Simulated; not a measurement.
Take AlNi in the CsCl type structure (space group Pm-3m, No. 221; a = 2.8930 Å; non-magnetic) as the base. Axes: x, y, z lie along the cube axes.

Method: PBE (PAW; 420 eV plane waves; without spin-orbit coupling).

For the base:

The shortest interatomic distance is 2.505 Å.

Now apply this change: a free-standing slab of 7 layers (14 atoms, 2 a layer) is cut normal to [110], with 15 Å of vacuum and the in-plane cell held at bulk.

### Question
What happens to the excess energy per area of both faces?

### Answer
The excess energy per area of both faces (slab less bulk energy over the cell's area: twice a surface energy) comes out as 3.2 J/m² (uncertain by up to 0.2 J/m²).

### Question
What happens to the change of the spacing d12 from its bulk value of 2.046 Å?

### Answer
The change of the spacing d12 from its bulk value of 2.046 Å is -0.1 %.

### Question
How does this affect the shortest interatomic distance?

### Answer
The shortest interatomic distance shrinks by 0.0877 Å (2.505 Å → 2.418 Å).

### Question
How does this affect the change of the spacing d23 from its bulk value of 2.046 Å?

### Answer
The change of the spacing d23 from its bulk value of 2.046 Å comes out as -0.5 %.

Slab and bulk use different k-meshes, which limits the precision of the excess energy. Stability against distortions was not tested. Seeded moments were not kept for the base. All final runs are without spin polarisation.
